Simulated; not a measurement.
Worked sum: formation energy of the neutral V_O + V_Sr in SrO (rock salt, Fm-3m)

We look at the formation energy of the neutral V_O + V_Sr in SrO (rock salt, Fm-3m). Reaction: 31 SrO (rock salt) → cell A.

A: a supercell of 64 sites of SrO (rock salt, Fm-3m) with one empty Sr site amid 6 O; one empty O site amid 6 Sr; the closest two of these centres are 2.6 Å apart; spin state with PBE: run without spin.

The program with PAW potentials; structures come from PBE relaxations, nuclei static, no net charge. The program runs with its PAW set soft_1. Other levels take these structures. The lattices are those relaxed with PBE, so at other levels the solids can be strained. Larger cells are relaxed from a start prepared with the learned potential CHGNet till forces fall under 0.03 eV/Å, which some starts already meet. A dispersion term (D3(BJ), or D4 for r2SCAN) was computed beside these levels and is taken off wherever the name lacks it. Space groups of crystals are read within 0.01 Å. Mesh and cell size may move defect energies by 0.1 eV or more. Cell A has symmetry P4mm within 0.02 Å and got no random move, so less symmetric positions, which may lie lower, weren't tried.

Total energies of the cells in eV, at zero smearing width. They compare only within one column; the weights balance every element.

| cell | atoms | weight | r2SCAN |
|---|---|---|---|
| A: SrO:V_O + V_Sr | 62 | +1 | -127935.63381 |
| SrO (rock salt) | 64 | −31/32 | -132066.16303 |

r2SCAN: (-127935.63381) − 31/32 × (-132066.16303) = 3.462 eV.
